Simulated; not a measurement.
Perfect supercell of HfSiO4 (I4_1/amd). Method: PBE, PAW (plane waves to 420 eV).

Input:

Input:
```yaml
crystal:
  lattice:
    - [6.64534347, 6.64534347, 0.0]
    - [-6.64534347, 6.64534347, 0.0]
    - [0.0, 0.0, 6.0142022]
  atoms:
    - { symbol: Hf, position: [0.0, 0.0, 0.0] }
    - { symbol: Hf, position: [0.0, 0.5, 0.5] }
    - { symbol: Hf, position: [0.25, 0.25, 0.25] }
    - { symbol: Hf, position: [0.25, 0.75, 0.75] }
    - { symbol: Hf, position: [0.5, 0.0, 0.5] }
    - { symbol: Hf, position: [0.5, 0.5, 0.0] }
    - { symbol: Hf, position: [0.75, 0.25, 0.75] }
    - { symbol: Hf, position: [0.75, 0.75, 0.25] }
    - { symbol: Si, position: [0.0, 0.0, 0.5] }
    - { symbol: Si, position: [0.0, 0.5, 0.0] }
    - { symbol: Si, position: [0.25, 0.25, 0.75] }
    - { symbol: Si, position: [0.25, 0.75, 0.25] }
    - { symbol: Si, position: [0.5, 0.0, 0.0] }
    - { symbol: Si, position: [0.5, 0.5, 0.5] }
    - { symbol: Si, position: [0.75, 0.25, 0.25] }
    - { symbol: Si, position: [0.75, 0.75, 0.75] }
    - { symbol: O, position: [0.0920969, 0.0920969, 0.3189241] }
    - { symbol: O, position: [0.0920969, 0.4079031, 0.1810759] }
    - { symbol: O, position: [0.0920969, 0.5920969, 0.8189241] }
    - { symbol: O, position: [0.0920969, 0.9079031, 0.6810759] }
    - { symbol: O, position: [0.1579031, 0.1579031, 0.9310759] }
    - { symbol: O, position: [0.1579031, 0.3420969, 0.5689241] }
    - { symbol: O, position: [0.1579031, 0.6579031, 0.4310759] }
    - { symbol: O, position: [0.1579031, 0.8420969, 0.0689241] }
    - { symbol: O, position: [0.3420969, 0.1579031, 0.5689241] }
    - { symbol: O, position: [0.3420969, 0.3420969, 0.9310759] }
    - { symbol: O, position: [0.3420969, 0.6579031, 0.0689241] }
    - { symbol: O, position: [0.3420969, 0.8420969, 0.4310759] }
    - { symbol: O, position: [0.4079031, 0.0920969, 0.1810759] }
    - { symbol: O, position: [0.4079031, 0.4079031, 0.3189241] }
    - { symbol: O, position: [0.4079031, 0.5920969, 0.6810759] }
    - { symbol: O, position: [0.4079031, 0.9079031, 0.8189241] }
    - { symbol: O, position: [0.5920969, 0.0920969, 0.8189241] }
    - { symbol: O, position: [0.5920969, 0.4079031, 0.6810759] }
    - { symbol: O, position: [0.5920969, 0.5920969, 0.3189241] }
    - { symbol: O, position: [0.5920969, 0.9079031, 0.1810759] }
    - { symbol: O, position: [0.6579031, 0.1579031, 0.4310759] }
    - { symbol: O, position: [0.6579031, 0.3420969, 0.0689241] }
    - { symbol: O, position: [0.6579031, 0.6579031, 0.9310759] }
    - { symbol: O, position: [0.6579031, 0.8420969, 0.5689241] }
    - { symbol: O, position: [0.8420969, 0.1579031, 0.0689241] }
    - { symbol: O, position: [0.8420969, 0.3420969, 0.4310759] }
    - { symbol: O, position: [0.8420969, 0.6579031, 0.5689241] }
    - { symbol: O, position: [0.8420969, 0.8420969, 0.9310759] }
    - { symbol: O, position: [0.9079031, 0.0920969, 0.6810759] }
    - { symbol: O, position: [0.9079031, 0.4079031, 0.8189241] }
    - { symbol: O, position: [0.9079031, 0.5920969, 0.1810759] }
    - { symbol: O, position: [0.9079031, 0.9079031, 0.3189241] }
  supercell: [1, 1, 2]
basis:
  ecutwfc: 420
  ecutrho_ratio: 4
  xc_grid: 2
kpoints:
  mp_grid: { grid: [2, 2, 2], shift: [0.5, 0.5, 0.5] }
hamiltonian:
  xc: pbe
  dispersion: none
  pseudopotentials: { kind: paw }
scf:
  n_extra_bands: 34
  occupations: { method: fermi_dirac, width: 0.01 }
checkpoint:
  read: host.run
  write: host.mesh.run
  write_every: 1000
  write_wavefunctions: false
output:
  forces: true
  eigenvalues: true
  eigenstates:
    kpoints:
      - [0.0, 0.0, 0.0]
    e_range: [-6.3, 6.3]
    localisation: true
```

Log, shortened and rounded:

```
WARN dft: RAYON_NUM_THREADS=8 ignored (pool sized by the plan → 8); use --threads N
Pseudopotentials: kind: paw
Pseudopotential: Hf, paw, valence charge 26
Pseudopotential: Si, paw, valence charge 4
Pseudopotential: O, paw, valence charge 6
Functional definition: PBE
Crystal: 96 atoms, lattice volume = 1062.363 Å³
Basis set: ecut = 420 eV, 20785 PW (Γ), exchange–correlation on 128×128×162 points (8 copies of the dense FFT grid, shifted against one another)
Bands: 466, of which v1, the nominal top of the filled ones, is band 432 counted from 1 (431 counted from 0)
Symmetry: 128 space group operations
Space group: I41/amd (ITA 141), of the structure as read, at distance tolerance 1.0e-4 Å
k-points: 1 of 8
Initial density: read from a saved state, or passed on in memory by an earlier SCF of this step, an earlier step, the calling program or the single point that …
Stability of the state it starts from, as read at its close in the unpolarized treatment …
Initial wavefunctions: pseudopotential atomic-orbital guess
Eigensolver: davidson
Functional: x = pbe(κ = 0.804, μ = 0.219515), c = pbe(β = 0.066725)
iter 1 solved again at ethr=2.43e-7 eV; its pass at ethr=3.10e-3 eV (dr2=2.10e-3 eV) is discarded
SCF iter   1: F=—  HF=-298173.974105 eV  |F-HF|=—  |Δ(HF+E_count)|=         —  Δρ=1.12e-6  dr2=6.59e-9  ethr=2.43e-7  ⟨swp⟩=4.0  Hψ=3424  notcnv=0
all-band conjugate gradients solve this SCF's bands
preconditioner: auto → Resta (q_TF=auto, 2.636 Å⁻¹)
SCF iter   2: F=—  HF=-298173.976664 eV  |F-HF|=—  |Δ(HF+E_count)|=   2.56e-3  Δρ=1.07e-6  dr2=9.76e-9  ethr=1.00e-12  ⟨swp⟩=7.0  Hψ=2448  notcnv=0
SCF iter   3: F=-298173.976664 eV  HF=-298173.976664 eV  |F-HF|=1.16e-10  |Δ(HF+E_count)|=  9.90e-10  Δρ=4.93e-7  dr2=2.59e-9  ethr=1.00e-12  ⟨swp⟩=2.0  Hψ=1199  notcnv=0
SCF 1 converged in 3 iterations: F = -298173.976664 eV  dr2 = 2.59e-9
NSCF: frozen V_eff on 1 k-points
SCF converged after 3 iterations
Stability not checked: this state was not tested for a lower state beside it, because too few of the mixer's solves of this state at the end of the SCF gave a …
Free energy (F): -298173.976664 eV
Harris-Foulkes:  -298173.976664 eV  (|F-HF|=1.16e-10)
Internal energy: -298173.976664 eV  (E = F + TS)
E sigma→0 (E₀):  -298173.976664 eV
Fermi energy:    12.265096 eV
--- Per-component energies (eV) ---
  E_band       = -2061.638914
  E_kinetic    = 18734.088514
  E_local      = -128959.885958  (includes V_loc(G=0)·N_el)
  E_nonlocal   = -16434.239830
  E_hartree    = 57590.041601
  E_xc         = -10425.389328
  E_vxc        = -11061.496580  (∫ρ·V_xc dr)
  E_paw        = -129169.486913  (= ΣΔE_a)
  E_vpaw       = 20479.664171  (= ΣTr[D̂ρ^β])
  E_aug_tail   = 0.159963  (compensation charges beyond the density's cutoff)
  E_ewald      = -89509.264712
  E_smearing   = -0.000000  (= −TS)
  E_closure    = -0.000000  (closes the sum)
  Σ components = -298173.976664   (vs F -298173.976664, Δ=0.00e0)
  [band-id]    e_kinetic+e_local+e_nonlocal+2·e_hartree+e_vxc+e_vpaw+e_augmentation_tail = -2061.626519   (vs E_band -2061.638914, Δ=1.24e-2)
--- Forces (eV/Å), atoms counted from 1 ---
  atom   1  Hf    -0.00000000     0.00000000     0.00000000
  atom   2  Hf    -0.00000000    -0.00000000     0.00000000
  atom   3  Hf    -0.00000000     0.00000000     0.00000000
  atom   4  Hf    -0.00000000     0.00000000     0.00000000
  atom   5  Hf     0.00000000    -0.00000000    -0.00000000
  atom   6  Hf    -0.00000000    -0.00000000    -0.00000000
  atom   7  Hf     0.00000000     0.00000000    -0.00000000
  atom   8  Hf    -0.00000000    -0.00000000    -0.00000000
  atom   9  Si     0.00000000    -0.00000000     0.00000000
  atom  10  Si     0.00000000    -0.00000000     0.00000000
  atom  11  Si    -0.00000000    -0.00000000     0.00000000
  atom  12  Si    -0.00000000    -0.00000000     0.00000000
  atom  13  Si    -0.00000000     0.00000000    -0.00000000
  atom  14  Si     0.00000000     0.00000000    -0.00000000
  atom  15  Si     0.00000000     0.00000000    -0.00000000
  atom  16  Si     0.00000000     0.00000000    -0.00000000
  atom  17  O      0.00000000     0.00006937    -0.00001962
  atom  18  O      0.00006937    -0.00000000     0.00001962
  atom  19  O     -0.00000000     0.00006937    -0.00001962
  atom  20  O      0.00006937     0.00000000     0.00001962
  atom  21  O     -0.00000000    -0.00006937     0.00001962
  atom  22  O     -0.00006937     0.00000000    -0.00001962
  atom  23  O     -0.00000000    -0.00006937     0.00001962
  atom  24  O     -0.00006937     0.00000000    -0.00001962
  atom  25  O      0.00006937     0.00000000    -0.00001962
  atom  26  O     -0.00000000     0.00006937     0.00001962
  atom  27  O      0.00006937     0.00000000    -0.00001962
  atom  28  O     -0.00000000     0.00006937     0.00001962
  atom  29  O     -0.00006937     0.00000000     0.00001962
  atom  30  O      0.00000000    -0.00006937    -0.00001962
  atom  31  O     -0.00006937    -0.00000000     0.00001962
  atom  32  O      0.00000000    -0.00006937    -0.00001962
  atom  33  O      0.00000000     0.00006937    -0.00001962
  atom  34  O      0.00006937    -0.00000000     0.00001962
  atom  35  O     -0.00000000     0.00006937    -0.00001962
  atom  36  O      0.00006937     0.00000000     0.00001962
  atom  37  O      0.00000000    -0.00006937     0.00001962
  atom  38  O     -0.00006937    -0.00000000    -0.00001962
  atom  39  O      0.00000000    -0.00006937     0.00001962
  atom  40  O     -0.00006937    -0.00000000    -0.00001962
  atom  41  O      0.00006937    -0.00000000    -0.00001962
  atom  42  O      0.00000000     0.00006937     0.00001962
  atom  43  O      0.00006937    -0.00000000    -0.00001962
  atom  44  O     -0.00000000     0.00006937     0.00001962
  atom  45  O     -0.00006937     0.00000000     0.00001962
  atom  46  O      0.00000000    -0.00006937    -0.00001962
  atom  47  O     -0.00006937     0.00000000     0.00001962
  atom  48  O      0.00000000    -0.00006937    -0.00001962
  atom  49  Hf    -0.00000000     0.00000000     0.00000000
  atom  50  Hf    -0.00000000     0.00000000     0.00000000
  atom  51  Hf     0.00000000     0.00000000     0.00000000
  atom  52  Hf    -0.00000000    -0.00000000    -0.00000000
  atom  53  Hf     0.00000000    -0.00000000     0.00000000
  atom  54  Hf    -0.00000000    -0.00000000    -0.00000000
  atom  55  Hf     0.00000000     0.00000000     0.00000000
  atom  56  Hf     0.00000000    -0.00000000    -0.00000000
  atom  57  Si     0.00000000    -0.00000000     0.00000000
  atom  58  Si    -0.00000000     0.00000000     0.00000000
  atom  59  Si     0.00000000    -0.00000000     0.00000000
  atom  60  Si     0.00000000     0.00000000    -0.00000000
  atom  61  Si     0.00000000     0.00000000    -0.00000000
  atom  62  Si     0.00000000     0.00000000     0.00000000
  atom  63  Si    -0.00000000     0.00000000    -0.00000000
  atom  64  Si    -0.00000000     0.00000000     0.00000000
  atom  65  O     -0.00000000     0.00006937    -0.00001962
  atom  66  O      0.00006937     0.00000000     0.00001962
  atom  67  O     -0.00000000     0.00006937    -0.00001962
  atom  68  O      0.00006937     0.00000000     0.00001962
  atom  69  O      0.00000000    -0.00006937     0.00001962
  atom  70  O     -0.00006937    -0.00000000    -0.00001962
  atom  71  O      0.00000000    -0.00006937     0.00001962
  atom  72  O     -0.00006937    -0.00000000    -0.00001962
  atom  73  O      0.00006937     0.00000000    -0.00001962
  atom  74  O      0.00000000     0.00006937     0.00001962
  atom  75  O      0.00006937    -0.00000000    -0.00001962
  atom  76  O      0.00000000     0.00006937     0.00001962
  atom  77  O     -0.00006937    -0.00000000     0.00001962
  atom  78  O      0.00000000    -0.00006937    -0.00001962
  atom  79  O     -0.00006937    -0.00000000     0.00001962
  atom  80  O     -0.00000000    -0.00006937    -0.00001962
  atom  81  O      0.00000000     0.00006937    -0.00001962
  atom  82  O      0.00006937    -0.00000000     0.00001962
  atom  83  O      0.00000000     0.00006937    -0.00001962
  atom  84  O      0.00006937     0.00000000     0.00001962
  atom  85  O      0.00000000    -0.00006937     0.00001962
  atom  86  O     -0.00006937    -0.00000000    -0.00001962
  atom  87  O      0.00000000    -0.00006937     0.00001962
  atom  88  O     -0.00006937     0.00000000    -0.00001962
  atom  89  O      0.00006937     0.00000000    -0.00001962
  atom  90  O     -0.00000000     0.00006937     0.00001962
  atom  91  O      0.00006937     0.00000000    -0.00001962
  atom  92  O      0.00000000     0.00006937     0.00001962
  atom  93  O     -0.00006937     0.00000000     0.00001962
  atom  94  O      0.00000000    -0.00006937    -0.00001962
  atom  95  O     -0.00006937    -0.00000000     0.00001962
  atom  96  O      0.00000000    -0.00006937    -0.00001962
  max |Σ_I F_I| component: 7.81e-18 eV/Å
--- Band table (eV) ---
  k-point 0: bands = [bands 421 to 442 of 466] ["9.1246", "9.1246", "9.1678", "9.1681", "9.1681", "9.2177", "9.3100", "9.3100", "9.3214", "9.3499", "9.4993", "9.5065", "15.0267", "15.0267", "15.0932", "15.0932", "15.1137", "15.1137", "15.1734", "15.1734", "15.2084", "15.2090"]
```
